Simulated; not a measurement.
# Step by step: formation energy of InGaSbAs (Pmm2) from the elements

Consider the formation energy of InGaSbAs (Pmm2) from the elements. Reaction: Ga (Cmce) + As (R-3m) + Sb (R-3m) + In (I4/mmm) → InGaSbAs (Pmm2). Negative: the products are lower in energy. The value is per atom of the solid.

InGaSbAs (Pmm2), 4 atoms in the cell; this is a structure built by hand that this text hasn't matched to a measured one. Conventional cell: a = 4.297 Å, b = 4.335 Å, c = 6.153 Å, α = 90.00°, β = 90.00°, γ = 90.00°.

Setting: static, neutral cells (PAW) whose structures rest at the PBE+D3(BJ) level. The program runs with its default PAW set. The runs are scalar-relativistic, without spin-orbit coupling.

Total energies of the cells in eV, at zero smearing width. They compare only within one column; the weights balance every element.

| cell | atoms | weight | PBE+D3(BJ) |
|---|---|---|---|
| InGaSbAs (Pmm2) | 4 | +4 | -20723.46306 |
| Ga (Cmce) | 4 | −1 | -15133.25202 |
| As (R-3m) | 2 | −2 | -9713.10870 |
| Sb (R-3m) | 2 | −2 | -12969.90801 |
| In (I4/mmm) | 1 | −4 | -5598.17602 |

PBE+D3(BJ): 4 × (-20723.46306) − (-15133.25202) − 2 × (-9713.10870) − 2 × (-12969.90801) − 4 × (-5598.17602) = -1.863 eV; dividing by 16 atoms gives -0.12 eV/atom.

What follows from the PBE+D3(BJ) value: A formula unit of InGaSbAs has 4 atoms, so it forms with -0.1164 × 4 = -0.466 eV, or -45.0 kJ/mol at 96.485 kJ/mol per eV.
